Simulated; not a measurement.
**MoSi2: response to strain**

The reference is MoSi₂ (space group I4/mmm, No. 139; relaxed with 0.1 eV smearing).

```xyz
3
Lattice="-1.5950 1.5950 3.9110 1.5950 -1.5950 3.9110 1.5950 1.5950 -3.9110" Properties=species:S:1:pos:R:3 pbc="T T T"
Si     0.0000     0.0000     5.2012
Si     0.0000     0.0000     2.6208
Mo     0.0000     0.0000     0.0000
```

Cartesian axes are those of the cell as printed.

Strains are applied to the cell and any free atomic positions relax.

Calculations: PBEsol, scalar-relativistic without spin-orbit coupling.

Candidates:
(a) tensor shear ε_xz = +1.14 %
(b) tensor shear ε_xz = +0.86 %
(c) tensor shear ε_xz = +1.43 %
(d) tensor shear ε_xz = +0.57 %

Notes on the quantities. energy relative to the base: free energy F.

### Question
Order them by energy relative to the base, highest first.

### Answer
(c) tensor shear ε_xz = +1.43 % (+7.0 meV/atom), (a) tensor shear ε_xz = +1.14 % (+4.4 meV/atom), (b) tensor shear ε_xz = +0.86 % (+2.5 meV/atom), (d) tensor shear ε_xz = +0.57 % (+1.1 meV/atom)

Whether these cells are dynamically stable was not tested. All final runs are without spin polarisation.
